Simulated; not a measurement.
Relaxation of the outer planes of the (110) surface of Ti3AlC in its 1x1 cell (cut with top plane 2 Ti, bottom plane 2 Ti), outermost plane spacing 1.48 Å in the ideal cut (one of several cuts of this face), with 2 Ti a cell over the bulk's ratio.

Method: PBE (plane waves to 420 eV, PAW).

Set-up: 22 atoms, C4Al4Ti14, 11.8 Å thick at the start; mesh 9x7x1; 0.1 eV smearing; dipole correction on; all atoms relaxed; held to the start's symmetry, so lower structures may exist; no spin, no spin-orbit, no U.

```
plane        atoms  bulk spacing to the next (Å)  relaxed spacing (Å)  change (%)         rumpling (Å)
-----  -----------  ----------------------------  -------------------  ----------  -------------------
1             2 Ti                         1.477           (withheld)  (withheld)                 0.00
2      C + Al + Ti                         1.477                1.468        -0.6  0.15 (Al outermost)
```

Task: What belongs in the gaps?

Result: 
- 1, relaxed spacing (Å): 1.386
- 1, change (%): -6.2
